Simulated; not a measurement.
H on the unreconstructed (100) surface of rock-salt NbC (top plane C + Nb), one in a 2x2 cell, started at the site 'top Nb'

Computed with PBE (plane waves to 420 eV, PAW).

Slab: 33 atoms, 6.8 Å thick at the start under the adsorbate (thin: gaps and levels are the slab's own); k 5x5x1, smearing 0.1 eV, dipole-corrected; 16 atoms held, the rest relaxed; start symmetry kept, larger cells not searched; no spin, no spin-orbit, no U, no dispersion correction.

| Property | Result |
|---|---|
| adsorption energy against ½ H2(g) | 0.35 eV |
| work function of the top face | 4.75 eV |
| change of the work function | 1.16 eV |
| shift of the top vacuum level against the same slab when clean | 1.11 eV |
| energy released by relaxation | 0.32 eV |
| height of the binding atom over the top host atoms | 1.896 Å |
| nearest host atoms of the binding atom | Nb at 1.83 Å, C at 2.91 Å, C at 2.91 Å |
| host atoms bonded to the adsorbate at the end | Nb |
| largest move of a host atom | 0.17 Å |
| cost | about 6 core-minutes (a rough figure) |

More negative is more strongly bound.
